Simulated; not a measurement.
Data:

```yaml
crystal:
  lattice:
    - [-0.00716, 2.41209, 2.42460]
    - [2.41209, -0.00716, 2.42460]
    - [2.40493, 2.40493, 0.00000]
  atoms:
    - { symbol: Be, position: [0.00035, 0.00035, 0.99965] }
    - { symbol: S, position: [0.74965, 0.74965, 0.75035] }
```

Computed with PBEsol with spin-orbit coupling, rigid bands (plane waves, PAW). Condition of this run: uniaxial stress along [110] of 1 GPa (compression positive) (the target of the relaxation). Cell: cell and atoms relaxed with PBEsol, then loaded as said.

Problem. Predict the hole conductivity mass (n e² τ/σ) at 300 K, by direction if it differs.

Solution. 0.70 (x), 0.70 (y), 0.76 (z) mₑ, from the diagonal of σ along the cubic axes. These hide a strong anisotropy in the xy plane: σ also has a large positive xy element, so holes are much lighter along the stress axis [110] than along [1-10].

Problem. Predict the electron conductivity mass (n e² τ/σ) at 300 K, by direction if it differs.

Solution. 0.41 (x), 0.41 (y), 0.31 (z) mₑ.

Problem. And the band gap?

Solution. 2.83 eV at this level; semilocal functionals usually fall short of the measured gap.

Rigid bands, one relaxation time for all states, no polarons.
